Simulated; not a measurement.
**AlN-ML (1×1) on WSSe (1×1), started at antiparallel, shifted by (1/3,2/3) (WSSe trigonal-prismatic (1H); facing N atop Se, held by symmetry; AlN-ML a predicted or substrate-bound sheet, here free; layers strained to one cell)**

Values marked by level come from PBE+D3(BJ) (plane waves to 420 eV, PAW); PBE+D3(BJ) with spin-orbit coupling (plane waves to 420 eV, PAW); HSE06 (plane waves to 420 eV, PAW). Geometries and values that name no level are of the first. Values not marked SOC have no spin–orbit coupling. Its k-point mesh 12×12×1, Fermi–Dirac width 0.01 eV. HSE06 ran on meshes of its own (9×9×1); its edges and gaps are taken over the mesh and over extra points off it, mostly where PBE has its edges. A dipole correction is on.

* **gap between facing atomic planes**: 3.60 Å
* **step of the vacuum level across the stack (top less bottom)**: -0.82 eV
* **in-plane strain of AlN-ML against the same sheet relaxed alone**: +3.2 %
* **interaction energy of the frozen layers**: -19.4 meV/Å²
* **interaction energy without the D3 term at this geometry**: +3.0 meV/Å²
* **PBE gap over the mesh and listed points off it**: 1.78 eV, indirect (lowest direct gap 1.83 eV)
* **valence and conduction edges under the vacuum level of the lower face**: 5.78 and 4.00 eV
* **HSE06 gap at the same geometry**: 2.31 eV
* **PBE+SOC gap at the same geometry**: 1.45 eV
* **valence and conduction offsets, upper less lower, from the shift of the potential inside the sheets**: -0.44 and +0.37 eV
* **pair of offsets from the separate layers' vacuum levels**: -0.25 and +0.56 eV
* **alignment**: type I (straddling)

```yaml
crystal:
  lattice:
    - [3.22148, 0.00000, 0.00000]
    - [-1.61074, 2.78989, 0.00000]
    - [0.00000, 0.00000, 24.60000]
  atoms:
    - { symbol: S, position: [0.66667, 0.33333, 0.36134] }
    - { symbol: W, position: [0.33333, 0.66667, 0.42404] }
    - { symbol: Se, position: [0.66667, 0.33333, 0.49396] }
    - { symbol: Al, position: [0.00000, 0.00000, 0.64024] }
    - { symbol: N, position: [0.66667, 0.33333, 0.64058] }
```
